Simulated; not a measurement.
Starting geometry of a relaxation of a model of amorphous Nb40O100, as a machine-learned potential (CHGNet) left it. It is a model cell: composition and starting density were chosen by hand, and all elements were melted together.

```yaml
crystal:
  lattice:
    - [12.71337, 0.00000, 0.00000]
    - [0.00000, 12.71337, 0.00000]
    - [0.00000, 0.00000, 12.71337]
  atoms:
    - { symbol: Nb, position: [0.73912, 0.81770, 0.76739] }
    - { symbol: Nb, position: [0.61767, 0.29058, 0.96196] }
    - { symbol: Nb, position: [0.52134, 0.56680, 0.05685] }
    - { symbol: Nb, position: [0.16803, 0.20473, 0.54102] }
    - { symbol: Nb, position: [0.25039, 0.94700, 0.05937] }
    - { symbol: Nb, position: [0.99347, 0.88978, 0.93880] }
    - { symbol: Nb, position: [0.60625, 0.21859, 0.60542] }
    - { symbol: Nb, position: [0.78815, 0.11547, 0.80437] }
    - { symbol: Nb, position: [0.00742, 0.20994, 0.90718] }
    - { symbol: Nb, position: [0.45089, 0.08289, 0.00625] }
    - { symbol: Nb, position: [0.37027, 0.37087, 0.96935] }
    - { symbol: Nb, position: [0.74603, 0.69606, 0.99825] }
    - { symbol: Nb, position: [0.91682, 0.41825, 0.78586] }
    - { symbol: Nb, position: [0.88841, 0.22936, 0.53963] }
    - { symbol: Nb, position: [0.86817, 0.73924, 0.43716] }
    - { symbol: Nb, position: [0.11890, 0.47978, 0.91862] }
    - { symbol: Nb, position: [0.47544, 0.81616, 0.90552] }
    - { symbol: Nb, position: [0.30186, 0.81374, 0.66249] }
    - { symbol: Nb, position: [0.12921, 0.69167, 0.11901] }
    - { symbol: Nb, position: [0.36236, 0.30842, 0.67292] }
    - { symbol: Nb, position: [0.10420, 0.18321, 0.18366] }
    - { symbol: Nb, position: [0.65433, 0.52885, 0.77425] }
    - { symbol: Nb, position: [0.59017, 0.80573, 0.52132] }
    - { symbol: Nb, position: [0.01254, 0.84563, 0.64742] }
    - { symbol: Nb, position: [0.38304, 0.30299, 0.24562] }
    - { symbol: Nb, position: [0.94095, 0.49585, 0.14262] }
    - { symbol: Nb, position: [0.25532, 0.08266, 0.79229] }
    - { symbol: Nb, position: [0.67612, 0.16622, 0.19394] }
    - { symbol: Nb, position: [0.35344, 0.60648, 0.30758] }
    - { symbol: Nb, position: [0.47998, 0.05739, 0.38691] }
    - { symbol: Nb, position: [0.45168, 0.60663, 0.58456] }
    - { symbol: Nb, position: [0.67710, 0.40703, 0.25406] }
    - { symbol: Nb, position: [0.83782, 0.93613, 0.16485] }
    - { symbol: Nb, position: [0.22733, 0.51089, 0.67292] }
    - { symbol: Nb, position: [0.15519, 0.42564, 0.33262] }
    - { symbol: Nb, position: [0.26322, 0.86445, 0.40545] }
    - { symbol: Nb, position: [0.00639, 0.00108, 0.39504] }
    - { symbol: Nb, position: [0.78584, 0.45530, 0.51598] }
    - { symbol: Nb, position: [0.08832, 0.63237, 0.46060] }
    - { symbol: Nb, position: [0.67240, 0.76212, 0.24604] }
    - { symbol: O, position: [0.42743, 0.57347, 0.43506] }
    - { symbol: O, position: [0.33855, 0.75519, 0.32870] }
    - { symbol: O, position: [0.88691, 0.40263, 0.64284] }
    - { symbol: O, position: [0.90598, 0.11047, 0.45404] }
    - { symbol: O, position: [0.00025, 0.70594, 0.36217] }
    - { symbol: O, position: [0.70661, 0.17438, 0.91928] }
    - { symbol: O, position: [0.03778, 0.50113, 0.39651] }
    - { symbol: O, position: [0.72686, 0.28011, 0.54645] }
    - { symbol: O, position: [0.33749, 0.86398, 0.97531] }
    - { symbol: O, position: [0.15547, 0.79019, 0.68158] }
    - { symbol: O, position: [0.20151, 0.27788, 0.24559] }
    - { symbol: O, position: [0.36721, 0.17248, 0.74870] }
    - { symbol: O, position: [0.18020, 0.12001, 0.66474] }
    - { symbol: O, position: [0.62755, 0.80032, 0.89447] }
    - { symbol: O, position: [0.70978, 0.90747, 0.25255] }
    - { symbol: O, position: [0.57456, 0.75516, 0.35068] }
    - { symbol: O, position: [0.87884, 0.35435, 0.44840] }
    - { symbol: O, position: [0.80541, 0.49534, 0.83381] }
    - { symbol: O, position: [0.54014, 0.93645, 0.46197] }
    - { symbol: O, position: [0.19362, 0.83342, 0.13912] }
    - { symbol: O, position: [0.98440, 0.72115, 0.55806] }
    - { symbol: O, position: [0.02754, 0.25087, 0.58453] }
    - { symbol: O, position: [0.37049, 0.27051, 0.10108] }
    - { symbol: O, position: [0.12989, 0.14293, 0.86171] }
    - { symbol: O, position: [0.36002, 0.97313, 0.35493] }
    - { symbol: O, position: [0.50918, 0.97499, 0.92822] }
    - { symbol: O, position: [0.89424, 0.96066, 0.02648] }
    - { symbol: O, position: [0.21194, 0.35704, 0.67230] }
    - { symbol: O, position: [0.62784, 0.84622, 0.66269] }
    - { symbol: O, position: [0.18568, 0.07273, 0.14265] }
    - { symbol: O, position: [0.01200, 0.89440, 0.79143] }
    - { symbol: O, position: [0.64245, 0.14308, 0.72179] }
    - { symbol: O, position: [0.44753, 0.59831, 0.19527] }
    - { symbol: O, position: [0.22584, 0.53087, 0.81834] }
    - { symbol: O, position: [0.41531, 0.79372, 0.77451] }
    - { symbol: O, position: [0.63862, 0.38155, 0.84992] }
    - { symbol: O, position: [0.52499, 0.41015, 0.02219] }
    - { symbol: O, position: [0.71247, 0.66517, 0.75209] }
    - { symbol: O, position: [0.01889, 0.12141, 0.28253] }
    - { symbol: O, position: [0.87523, 0.27654, 0.84607] }
    - { symbol: O, position: [0.52231, 0.34961, 0.25600] }
    - { symbol: O, position: [0.58956, 0.65029, 0.54579] }
    - { symbol: O, position: [0.98794, 0.45070, 0.01086] }
    - { symbol: O, position: [0.52671, 0.14038, 0.50746] }
    - { symbol: O, position: [0.37368, 0.37297, 0.82219] }
    - { symbol: O, position: [0.32287, 0.23421, 0.54932] }
    - { symbol: O, position: [0.12369, 0.95890, 0.97100] }
    - { symbol: O, position: [0.91054, 0.88705, 0.43025] }
    - { symbol: O, position: [0.69369, 0.47321, 0.64020] }
    - { symbol: O, position: [0.21657, 0.37582, 0.97874] }
    - { symbol: O, position: [0.16510, 0.33339, 0.44327] }
    - { symbol: O, position: [0.05068, 0.41745, 0.21352] }
    - { symbol: O, position: [0.56715, 0.13926, 0.08842] }
    - { symbol: O, position: [0.79244, 0.69656, 0.30890] }
    - { symbol: O, position: [0.28040, 0.94263, 0.75881] }
    - { symbol: O, position: [0.85724, 0.82758, 0.67808] }
    - { symbol: O, position: [0.01960, 0.53033, 0.81073] }
    - { symbol: O, position: [0.75357, 0.97349, 0.80345] }
    - { symbol: O, position: [0.10924, 0.55481, 0.59816] }
    - { symbol: O, position: [0.43150, 0.76409, 0.56503] }
    - { symbol: O, position: [0.83209, 0.77786, 0.89790] }
    - { symbol: O, position: [0.83091, 0.59351, 0.05007] }
    - { symbol: O, position: [0.05788, 0.34208, 0.84446] }
    - { symbol: O, position: [0.70933, 0.25662, 0.30390] }
    - { symbol: O, position: [0.39510, 0.18438, 0.33247] }
    - { symbol: O, position: [0.84405, 0.15545, 0.66813] }
    - { symbol: O, position: [0.19225, 0.74389, 0.47648] }
    - { symbol: O, position: [0.45917, 0.69359, 0.98406] }
    - { symbol: O, position: [0.62796, 0.51105, 0.16433] }
    - { symbol: O, position: [0.21812, 0.55954, 0.39484] }
    - { symbol: O, position: [0.15275, 0.59988, 0.00381] }
    - { symbol: O, position: [0.29349, 0.91273, 0.54817] }
    - { symbol: O, position: [0.63473, 0.58666, 0.94427] }
    - { symbol: O, position: [0.79526, 0.08673, 0.16476] }
    - { symbol: O, position: [0.02225, 0.21872, 0.05682] }
    - { symbol: O, position: [0.13153, 0.10260, 0.44744] }
    - { symbol: O, position: [0.38416, 0.01215, 0.11921] }
    - { symbol: O, position: [0.31447, 0.43712, 0.28515] }
    - { symbol: O, position: [0.30945, 0.65072, 0.65347] }
    - { symbol: O, position: [0.68832, 0.45843, 0.39408] }
    - { symbol: O, position: [0.00317, 0.63096, 0.17389] }
    - { symbol: O, position: [0.51663, 0.56280, 0.72344] }
    - { symbol: O, position: [0.68923, 0.29918, 0.10531] }
    - { symbol: O, position: [0.62115, 0.70489, 0.11124] }
    - { symbol: O, position: [0.22659, 0.62519, 0.20332] }
    - { symbol: O, position: [0.83817, 0.58936, 0.49529] }
    - { symbol: O, position: [0.36442, 0.46634, 0.60902] }
    - { symbol: O, position: [0.03217, 0.76941, 0.00625] }
    - { symbol: O, position: [0.30856, 0.08241, 0.94274] }
    - { symbol: O, position: [0.13506, 0.91923, 0.35822] }
    - { symbol: O, position: [0.37620, 0.51408, 0.01113] }
    - { symbol: O, position: [0.95348, 0.93620, 0.24914] }
    - { symbol: O, position: [0.51336, 0.32505, 0.64718] }
    - { symbol: O, position: [0.73517, 0.79941, 0.48545] }
    - { symbol: O, position: [0.79453, 0.79699, 0.11122] }
    - { symbol: O, position: [0.47930, 0.23067, 0.93272] }
    - { symbol: O, position: [0.82471, 0.43455, 0.21215] }
    - { symbol: O, position: [0.58245, 0.07826, 0.28557] }
    - { symbol: O, position: [0.92597, 0.08537, 0.86912] }
    - { symbol: O, position: [0.03653, 0.95662, 0.55963] }
```

Method: PBE, scalar-relativistic without spin-orbit coupling (plane waves to 420 eV, PAW). Sampling: the zone centre alone; Fermi-Dirac width 0.02 eV; no spin polarisation. The cell may change its shape at fixed volume.

Neighbours within Nb-Nb 3.12 Å, Nb-O 2.60 Å, O-O 1.58 Å count as bonded. Two cations that share two anions don't count as bonded, nor two that share one unless they lie closer than Nb-Nb 3.04 Å.

Question: What does the relaxation do?

Answer: The energy falls by 12 meV/atom in 30 steps, and the largest force component goes from 0.78 to 0.020 eV/Å. Self-consistency was reached. Stress components of up to 0.7 GPa stay. Mean coordination at one set of cut-offs (metal atoms count anions alone where O, N, F or Cl are present): Nb 5.53 to 5.53, O 2.21 to 2.21.

Question: How do the atoms move (Å, apart from the cell's own change and a common shift)?

Answer: 
| atom | dx | dy | dz |
|---|---|---|---|
| O54 | -0.39 | 0.22 | -0.48 |
| O75 | -0.35 | -0.26 | 0.18 |
| O101 | -0.39 | -0.14 | 0.14 |
| O121 | 0.36 | -0.21 | 0.01 |
| O125 | 0.24 | 0.09 | -0.32 |
| O110 | -0.13 | 0.11 | -0.35 |
| O92 | 0.06 | -0.38 | -0.03 |
| O108 | 0.14 | 0.25 | 0.23 |
| Nb12 | 0.13 | -0.15 | 0.30 |
| O111 | 0.01 | 0.19 | -0.26 |
| O100 | 0.21 | 0.04 | 0.22 |
| O102 | 0.22 | -0.15 | 0.15 |
| O135 | 0.18 | -0.11 | 0.22 |
| O74 | -0.16 | 0.06 | -0.23 |
| O131 | 0.12 | 0.20 | -0.12 |
| O113 | 0.06 | 0.12 | 0.22 |
| O69 | 0.17 | 0.10 | -0.16 |
| O90 | 0.08 | 0.19 | -0.14 |
| O66 | -0.19 | 0.06 | 0.13 |
| O119 | -0.04 | -0.04 | -0.23 |
| Nb26 | 0.19 | -0.13 | -0.01 |
| O47 | 0.05 | -0.19 | -0.11 |
| Nb39 | -0.08 | -0.12 | -0.18 |
| O49 | -0.22 | 0.05 | 0.04 |
| O132 | -0.04 | 0.22 | 0.02 |
| O45 | -0.16 | -0.16 | 0.00 |
| Nb32 | 0.19 | -0.02 | -0.10 |
| O107 | -0.14 | -0.04 | -0.16 |
| O140 | -0.09 | -0.13 | 0.14 |
| O87 | -0.06 | 0.18 | 0.09 |
| O41 | -0.16 | 0.13 | 0.00 |
| Nb19 | 0.13 | 0.02 | -0.16 |
| O99 | 0.02 | -0.10 | -0.18 |
| O63 | -0.04 | 0.19 | -0.03 |
| O138 | -0.10 | -0.11 | -0.13 |
| O91 | 0.18 | 0.07 | 0.05 |
| O71 | 0.01 | -0.15 | 0.12 |
| O114 | -0.16 | -0.02 | -0.10 |
| O124 | 0.11 | 0.05 | 0.14 |
| Nb24 | -0.04 | -0.14 | 0.11 |
| Nb22 | 0.01 | -0.12 | -0.14 |
| Nb16 | -0.02 | 0.11 | -0.15 |
| O72 | 0.11 | -0.11 | -0.09 |
| O43 | -0.07 | -0.15 | 0.07 |
| O128 | -0.09 | 0.12 | 0.10 |
| Nb11 | 0.02 | 0.17 | -0.05 |
| Nb34 | -0.01 | -0.04 | -0.17 |
| O79 | 0.06 | 0.16 | 0.05 |
| O94 | -0.05 | -0.08 | 0.15 |
| Nb10 | -0.13 | 0.11 | 0.03 |
| Nb6 | 0.03 | 0.15 | 0.07 |
| O51 | 0.15 | 0.00 | 0.08 |
| Nb14 | 0.08 | -0.03 | 0.15 |
| O46 | -0.08 | 0.11 | -0.10 |
| O116 | -0.07 | 0.09 | 0.12 |
| O112 | 0.00 | -0.16 | 0.01 |
| O97 | -0.14 | 0.07 | 0.02 |
| O48 | -0.01 | -0.16 | -0.02 |
| Nb17 | -0.14 | 0.08 | -0.01 |
| O76 | -0.13 | 0.07 | 0.05 |
| O82 | -0.04 | -0.08 | -0.13 |
| O96 | -0.01 | -0.09 | 0.13 |
| O93 | -0.03 | 0.11 | -0.11 |
| O44 | 0.10 | -0.01 | 0.12 |
| O137 | 0.13 | -0.08 | 0.01 |
| Nb40 | 0.08 | -0.01 | 0.13 |
| O83 | 0.14 | -0.04 | 0.03 |
| Nb18 | -0.07 | -0.08 | 0.11 |
| O70 | -0.04 | 0.13 | 0.05 |
| Nb21 | 0.03 | 0.14 | 0.03 |
| O130 | -0.05 | 0.12 | 0.07 |
| O60 | -0.10 | 0.09 | 0.04 |
| O136 | -0.10 | 0.09 | -0.01 |
| O86 | 0.02 | -0.04 | 0.13 |
| Nb3 | 0.04 | 0.10 | 0.08 |
| Nb35 | 0.07 | -0.10 | -0.05 |
| O106 | 0.06 | -0.02 | 0.11 |
| O42 | -0.11 | 0.07 | -0.02 |
| Nb15 | -0.03 | 0.03 | 0.12 |
| O126 | 0.03 | -0.11 | 0.05 |
| O120 | 0.08 | -0.07 | -0.07 |
| O117 | -0.07 | 0.10 | 0.04 |
| O58 | -0.07 | -0.06 | -0.09 |
| O98 | 0.06 | -0.02 | 0.11 |
| O64 | 0.01 | 0.07 | -0.10 |
| Nb2 | -0.11 | 0.01 | 0.06 |
| Nb25 | 0.07 | 0.09 | -0.04 |
| O115 | 0.10 | -0.03 | -0.06 |
| Nb38 | -0.03 | -0.10 | -0.06 |
| Nb4 | 0.03 | 0.06 | 0.09 |
| Nb28 | -0.10 | -0.06 | -0.02 |
| O133 | 0.04 | -0.11 | 0.01 |
| O134 | 0.05 | -0.08 | 0.07 |
| Nb20 | 0.10 | 0.06 | 0.03 |
| O67 | -0.10 | -0.06 | 0.01 |
| O57 | 0.00 | -0.07 | 0.09 |
| O89 | -0.01 | -0.09 | -0.06 |
| O85 | 0.02 | 0.10 | -0.04 |
| O109 | 0.10 | 0.03 | 0.04 |
| O122 | 0.02 | -0.07 | -0.08 |
| Nb7 | 0.01 | -0.10 | -0.04 |
| O73 | 0.09 | 0.02 | 0.06 |
| Nb36 | -0.10 | -0.01 | 0.05 |
| O53 | 0.04 | -0.10 | -0.01 |
| O105 | 0.09 | 0.03 | -0.04 |
| O78 | -0.10 | -0.02 | -0.02 |
| Nb5 | -0.03 | 0.09 | 0.04 |
| O50 | 0.00 | -0.08 | 0.06 |
| Nb1 | -0.09 | -0.02 | -0.04 |
| O88 | 0.04 | -0.02 | -0.09 |
| O104 | -0.05 | -0.07 | -0.05 |
| O81 | 0.03 | 0.03 | -0.09 |
| O129 | -0.08 | 0.04 | 0.04 |
| O118 | 0.07 | 0.06 | 0.01 |
| Nb9 | 0.09 | -0.03 | -0.01 |
| O59 | 0.03 | -0.03 | -0.08 |
| Nb29 | 0.00 | 0.07 | -0.06 |
| O62 | 0.06 | -0.01 | 0.07 |
| O139 | 0.02 | -0.02 | 0.08 |
| O65 | -0.05 | 0.02 | 0.07 |
| O84 | 0.00 | -0.08 | -0.05 |
| O56 | 0.06 | 0.00 | 0.06 |
| Nb30 | -0.04 | 0.02 | -0.07 |
| O52 | -0.05 | 0.00 | 0.07 |
| O95 | 0.08 | 0.01 | -0.02 |
| O103 | -0.04 | 0.07 | -0.01 |
| O80 | 0.03 | -0.03 | 0.07 |
| Nb37 | 0.01 | 0.08 | -0.01 |
| O68 | 0.05 | -0.06 | -0.02 |
| O77 | 0.03 | 0.06 | 0.03 |
| Nb13 | -0.07 | -0.03 | 0.02 |
| Nb8 | 0.00 | 0.02 | 0.07 |
| O55 | 0.07 | 0.01 | 0.01 |
| Nb23 | -0.01 | -0.01 | -0.06 |
| O127 | 0.03 | -0.03 | -0.04 |
| O123 | -0.03 | 0.04 | 0.01 |
| O61 | -0.01 | -0.04 | -0.02 |
| Nb31 | 0.04 | 0.01 | -0.01 |
| Nb33 | 0.01 | 0.02 | 0.00 |
| Nb27 | -0.01 | 0.00 | -0.01 |
